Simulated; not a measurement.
A bare Mo wire along [100], 5 atoms a period, stretched and compressed along its axis from its relaxed period of 3.555 Å, atoms relaxed at each length.

All values below come from PBE (plane waves to 420 eV, PAW). Mesh 1×1×20. No spin polarisation, so a magnetic state wasn't tested. Periodic along z alone, in a cell 14.5 Å wide. Gaps are read off a finite set of k-points along the axis, so the smallest may close on a finer one. An idealised model, cut from the bulk lattice. It keeps the symmetry and period of its start, so it need not be a minimum against all distortions. Values not marked SOC lack spin–orbit coupling. Buckling under compression is shut out by symmetry and the short period. Energies are free energies at a Fermi–Dirac width of 0.05 eV, from the unstrained cell.

```
strain (%)  energy (meV a period)  axial force (nN)  PBE gap (eV)
----------  ---------------------  ----------------  ------------
-3.0                          +11             -0.36          0.04
-1.5                           +3             -0.17          0.01
0.0                             0              0.00          0.00
+1.5                          [?]               [?]           [?]
+3.0                          [?]               [?]           [?]
+6.0                          +58             +0.97          0.00
```

### Question
Complete the blanks.

### Answer

- +3.0, energy (meV a period): +13
- +3.0, axial force (nN): +0.41
- +3.0, PBE gap (eV): 0.00
- +1.5, energy (meV a period): +3
- +1.5, axial force (nN): +0.17
- +1.5, PBE gap (eV): 0.00
